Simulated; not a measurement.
Consider BeBr2 in the CdCl2 type structure (space group R-3m, No. 166; a = 3.4220 Å, c = 17.7202 Å (hexagonal axes); a hypothetical phase, not in the database extracts checked; layered, stacked along the Cartesian z axis).

Computed with PBEsol-D3(BJ) (plane waves to 420 eV, PAW, no SOC).

For the base:

Band gap: 3.80 eV
Volume per atom: 19.97 Å³

The change: the layers are restacked (two layers a cell, second turned by 180° and not shifted, start P6_3/mmc; a/√3 is a third of the long diagonal of a hexagonal layer's cell, and shifts in brackets are in units of the in-plane vectors) and relaxed.

Starting cell:

```
CELL_PARAMETERS angstrom
     -1.71098    -2.96351     0.00000
     -1.71098     2.96351     0.00000
      0.00000     0.00000   -11.81345
ATOMIC_POSITIONS crystal
  Br 0.33333 0.66667 0.00000
  Be 0.00000 0.00000 0.88514
  Br 0.66667 0.33333 0.77029
  Br 0.66667 0.33333 0.50000
  Be 0.00000 0.00000 0.38514
  Br 0.33333 0.66667 0.27029
```

What happens to the band gap, energy relative to the base and volume per atom?

The band gap goes up by 0.14 eV (3.80 eV → 3.94 eV); the energy goes up by 18 meV/atom; the volume per atom grows by 1.617 Å³ to 21.58 Å³.

The restacked cell stayed in P6_3/mmc, where symmetry holds the Br atoms of facing layers directly atop each other, so the layers could move apart but not slide to another stacking. No phonon test of stability was made.

The program is a first-principles code.
